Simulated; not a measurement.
## H interstitial started at a bond centre (metastable zinc-blende AlN host)

Calculation: PBE, PAW (plane waves to 420 eV). A 2×2×2 supercell of 64 sites was used; the energies come from a 2×2×2 shifted sampling of its zone. Site at the start: bond centre of Al and N, 1.91 Å. Charged cells carry a point-charge image correction with potential alignment at far atoms. Dielectric constants: PBE linear response of the host. Host gap at this level: 3.31 eV. A cell of this size leaves errors of a few tenths of an eV. PBE underestimates the host's gap, which shifts levels and can delocalise carriers. Spin–orbit coupling is left out. Each state is the lowest found from its start.

Formation energies E_f are given with the Fermi level at the valence-band maximum. Chemical conditions: Al-rich (Δμ(H) = -0.003 eV, bounded by AlH3 (R-3c); only phases computed here count, gases as isolated molecules at 0 K); N-rich (Δμ(H) = -0.34 eV, bounded by NH3 molecule; only phases computed here count, gases as isolated molecules at 0 K). Reference phases: H: H2 molecule in a box.

The name describes the start; the neighbours show where the added atom ended.

```tsv
charge	moment (μB)	largest move off a lattice site (Å)	neighbours of the added atom at the end (Å)	image correction with alignment (eV)	E_f, Al-rich (eV)	E_f, N-rich (eV)
+1	not spin-polarised	0.15	N 1.05, Al 2.02, Al 2.02, Al 2.02, N 2.25, N 2.25, N 2.25	0.27	-0.36	-0.03
0*	1.0	0.17	N 1.05, Al 2.03, Al 2.03, Al 2.03, N 2.26, N 2.26, N 2.26	–	–	–
−1*	not spin-polarised	0.19	N 1.04, Al 2.05, Al 2.05, Al 2.05, N 2.26, N 2.27, N 2.27	–	–	–
```

* At this level the carrier isn't localised at the defect: at charge 0 electrons occupy the conduction band; at charge −1 electrons occupy the conduction band. Such a state is shallow or no state of the defect, and this cell gives it no level.

No other site or start that was run ended lower by more than 0.1 eV.

Flagged in the runs: a strain field that reaches the edge of the cell.
